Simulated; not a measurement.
A working input for Ta3AlCr8 (P3m1, 12 atoms in the cell) (DFT, LDA (PW92), plane waves, default PAW files made with PBE):

Input:
```yaml
# Ta3AlCr8
crystal:
  lattice:
    - [4.97053200, 0.00000000, 0.00000000]
    - [-2.48526600, 4.30460700, 0.00000000]
    - [0.00000000, 0.00000000, 8.16590100]
  atoms:
    - { symbol: Ta, position: [0.00000000, 0.00000000, 0.44128000] }
    - { symbol: Ta, position: [0.00000000, 0.00000000, 0.06086000] }
    - { symbol: Ta, position: [0.33333300, 0.66666700, 0.93668000] }
    - { symbol: Al, position: [0.33333300, 0.66666700, 0.56338000] }
    - { symbol: Cr, position: [0.66666700, 0.33333300, 0.49975000] }
    - { symbol: Cr, position: [0.66666700, 0.33333300, 0.99909000] }
    - { symbol: Cr, position: [0.83593800, 0.67187700, 0.74835000] }
    - { symbol: Cr, position: [0.32812300, 0.16406200, 0.74835000] }
    - { symbol: Cr, position: [0.83593800, 0.16406200, 0.74835000] }
    - { symbol: Cr, position: [0.49608800, 0.99217700, 0.25130000] }
    - { symbol: Cr, position: [0.00782300, 0.50391200, 0.25130000] }
    - { symbol: Cr, position: [0.49608800, 0.50391200, 0.25130000] }
kpoints:
  mp_grid:
    grid: [4, 4, 3]
hamiltonian:
  xc: lda
  pseudopotentials:
    kind: paw
scf:
  occupations:
    method: cold
    width: 0.0147 Ry
output:
  forces: true
  eigenvalues: true
  stress: true
```

The run converged in 8 iterations: free energy E − TS (on the zero of these files) -56144.6393 eV; Fermi level (on the code's own zero) 16.17 eV; pressure -25.26 GPa; largest force (vector length) 0.121 eV/Å. Each of these slips is then made, one at a time:

(1)
```diff
-    grid: [4, 4, 3]
+    grid: [1, 1, 1]
```

(2)
```diff
+  convergence:
+    dr2_threshold: 1.0e+00 eV
```

Q: Predict the outcome of each change.

A: 
(1) A single k-point for a small metallic cell. The run converged in 12 iterations without an error; against the sound input the free energy rises by 305 meV/atom, the pressure goes from -25.26 to -27.07 GPa and the largest force goes from 0.121 to 1.287 eV/Å.

(2) A convergence threshold that is too loose. The run converged in 2 iterations without an error; against the sound input the free energy rises by 15.9 meV/atom, the pressure hardly changes (-25.26 to -25.29 GPa) and the largest force goes from 0.121 to 0.109 eV/Å.

The starting cell comes from a database of computed structures (which also holds hypothetical and non-ambient phases and stackings), without a prior relaxation at this level. Its lattice was rescaled by a random factor within 2.5 % of one. Spin polarisation is off. In the base run, with a pressure of about -25 GPa the cell is away from its equilibrium volume at this level. The program's pressure includes its estimate of the finite-basis (Pulay) stress.

Left out of this page: 1 run of the series stopped by limits of time or memory; 4 runs of the series outside the window shown, repeating another row's setting, or not comparable.
